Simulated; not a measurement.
System: MoTe2 (P-3m1, No. 164, 12 atoms in the cell: a slab of four trigonal-prismatic layers, stacked as in 2H, with vacuum between its periodic images along c, not a bulk crystal; start mp-1030319; a measured phase of this formula has another space group). Method: LDA (plane waves, PAW).

Numerical settings: plane-wave cutoff 520 eV, 12×12×1 k mesh (along the axes of the cell as run), Fermi–Dirac smearing 0.01 eV, no spin polarisation, scalar-relativistic PAW data made under PBE.

Cell (relaxed at this level):

```cif
data_Mo4Te8
_chemical_formula_sum 'Te8 Mo4'
_space_group_name_H-M_alt 'P 1'
_space_group_IT_number 1
_cell_length_a 3.47135
_cell_length_b 3.47135
_cell_length_c 36.95142
_cell_angle_alpha 90.000
_cell_angle_beta 90.000
_cell_angle_gamma 120.000
loop_
_space_group_symop_operation_xyz
  'x, y, z'
loop_
_atom_site_label
_atom_site_type_symbol
_atom_site_fract_x
_atom_site_fract_y
_atom_site_fract_z
_atom_site_occupancy
Te1 Te 0.33333 0.66667 0.85820 1
Te2 Te 0.66667 0.33333 0.14180 1
Te3 Te 0.33333 0.66667 0.23069 1
Te4 Te 0.66667 0.33333 0.76931 1
Te5 Te 0.66667 0.33333 0.67217 1
Te6 Te 0.33333 0.66667 0.32783 1
Te7 Te 0.66667 0.33333 0.04455 1
Te8 Te 0.33333 0.66667 0.95545 1
Mo1 Mo 0.33333 0.66667 0.72066 1
Mo2 Mo 0.66667 0.33333 0.27934 1
Mo3 Mo 0.33333 0.66667 0.09318 1
Mo4 Mo 0.66667 0.33333 0.90682 1
```

Problem. Predict the band gap and direct gap at Γ.

Solution. 
band gap: 0.78 eV (on the SCF k mesh)
direct gap at Γ: 3.03 eV

Note: the relaxation could not lower the start's symmetry, so the cell can be a saddle point above a distorted one.

Spin–orbit coupling is not included; with these elements it can shift the gap.

Cost on a shared machine: around 14 core-minutes (rough).

A start named mp-… is a Materials Project structure, which need not be a measured phase.
